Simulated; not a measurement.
A structure of (Al,Mg,Si)N alloy cell Al6MgN8Si (wurtzite start) off equilibrium:

```
CELL_PARAMETERS angstrom
     -0.00136    -5.43281    -5.03008
     -0.00136     5.43281    -5.03008
      6.27316     0.00000     5.03177
ATOMIC_POSITIONS crystal
  Al 0.66469 0.33859 0.49863
  Al 0.29323 0.46331 0.25969
  Al 0.79132 0.95289 0.24066
  Mg 0.41603 0.08396 0.99940
  Al 0.54131 0.70850 0.75183
  Al 0.04254 0.20798 0.74783
  Al 0.16652 0.83076 0.50130
  Si 0.91675 0.58118 0.00064
  Al 0.20850 0.04131 0.25183
  Al 0.83859 0.16469 0.99863
  Al 0.33076 0.66652 0.00130
  Al 0.96331 0.79323 0.75969
  Si 0.08118 0.41675 0.50064
  Mg 0.58396 0.91603 0.49940
  Al 0.70798 0.54254 0.24783
  Al 0.45289 0.29132 0.74066
  N  0.47152 0.16194 0.49761
  N  0.09834 0.27709 0.26680
  N  0.60452 0.75745 0.22797
  N  0.21670 0.88130 0.00504
  N  0.33154 0.51389 0.73702
  N  0.87616 0.02486 0.76696
  N  0.97918 0.62944 0.50165
  N  0.73629 0.40024 0.99695
  N  0.52486 0.37616 0.26696
  N  0.12944 0.47918 0.00165
  N  0.66194 0.97152 0.99761
  N  0.25745 0.10452 0.72797
  N  0.38130 0.71670 0.50504
  N  0.90024 0.23629 0.49695
  N  0.01389 0.83154 0.23702
  N  0.77709 0.59834 0.76680
```

Calculation: PBE (plane waves to 420 eV, PAW). No spin–orbit coupling. Its k-point mesh 4×4×4, Fermi–Dirac width 0.01 eV.

Problem. What forces act on the atoms (eV/Å, in the order given), and what is the pressure?

Solution. 
```tsv
atom	Fx	Fy	Fz
Al1	-0.074	-0.034	0.081
Al2	0.047	0.007	-0.102
Al3	-0.050	0.131	-0.032
Mg4	-0.024	-0.042	-0.129
Al5	-0.009	0.209	-0.098
Al6	0.028	-0.099	0.015
Al7	0.116	-0.171	-0.180
Si8	-0.033	-0.013	-0.142
Al9	-0.009	-0.209	-0.098
Al10	-0.074	0.034	0.081
Al11	0.116	0.171	-0.180
Al12	0.047	-0.007	-0.102
Si13	-0.033	0.013	-0.142
Mg14	-0.024	0.042	-0.129
Al15	0.028	0.099	0.015
Al16	-0.050	-0.131	-0.032
N17	-0.015	-0.241	0.131
N18	-0.036	-0.023	0.128
N19	0.161	0.097	0.140
N20	-0.005	0.038	-0.167
N21	0.138	0.052	0.116
N22	-0.241	0.024	0.104
N23	0.078	0.000	0.064
N24	-0.082	0.013	0.070
N25	-0.241	-0.024	0.104
N26	0.078	0.000	0.064
N27	-0.015	0.241	0.131
N28	0.161	-0.097	0.140
N29	-0.005	-0.038	-0.167
N30	-0.082	-0.013	0.070
N31	0.138	-0.052	0.116
N32	-0.036	0.023	0.128
```

Pressure: 0.31 GPa.
